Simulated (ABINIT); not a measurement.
# Several settings converged on Mg (P6_3/mmc, 2 atoms in the cell)

```
CELL_PARAMETERS angstrom
      1.60018    -2.77160     0.00000
      1.60018     2.77160     0.00000
      0.00000     0.00000     5.19437
ATOMIC_POSITIONS crystal
  Mg 0.33333 0.66667 0.25000
  Mg 0.66667 0.33333 0.75000
```

Base method: LDA (PW92), norm-conserving pseudopotentials (PseudoDojo nc-sr-04 LDA standard) (plane waves; ABINIT).

Base settings: pseudos = [Mg.upf]; ecut = 84 Ry; occopt = 3; tsmear = 0.00367493 Ha; ngkpt = 6 6 3; nshiftk = 1; shiftk = 0 0 0; potentials = PseudoDojo nc-sr-04 LDA standard; nband = 15; kptopt = 1.

The count of work is k-points × plane waves × bands × iterations; it is no time. 

**Zone-centre phonons against the mesh**

In this ladder: tolvrs = default; prtwf = default; prtden = default; istwfk = *1; tolvrs1 = 1e-16; ndtset = 2; prtwf1 = 1; getwfk2 = 1; kptopt2 = 2.

Frequencies are those of the unrelaxed cell, without the LO-TO term of polar crystals.

Only quantities that move along the ladder and can be compared are tabulated.

| ngkpt | highest zone-centre frequency (cm⁻¹) |
|---|---|
| 3 3 2 | 191.4 |
| 4 4 2 | 270.2 |
| 5 5 3 | 203.6 |
| 7 7 4 | 254.7 |
| 11 11 6 | 229.0 |

Coarsest ngkpt that holds the highest zone-centre frequency within 10 cm⁻¹: not settled: the last two steps still differ by 26 cm⁻¹, over half the tolerance, so the ladder does not show it.

**The size of a vacancy's supercell**

On Mg (P6_3/mmc, 4 atoms in the cell), and larger cells.

Steps: 2 x 1 x 1 supercell, one Mg atom taken out, nothing relaxed; 2 x 2 x 1 supercell, one Mg atom taken out, nothing relaxed; and so on, with the mesh thinned in proportion.

Only quantities that move along the ladder and can be compared are tabulated.

```csv
atoms,unrelaxed vacancy energy (eV),count of work / last
4,0.754,0.18
8,0.971,0.23
16,0.941,1.0
```

Smallest size that holds the unrelaxed vacancy energy within 0.1 eV of the last step, with all finer ones: 8, at 0.23 of the last step's count of work; the step before is off by 0.19 eV.

On the base run: the starting cell has typed, rounded lattice constants, without a prior relaxation at this level. Its lattice was rescaled by up to half a per cent. Without a gap this mesh is coarse (it stands for a supercell whose shortest vector is 16 Å).
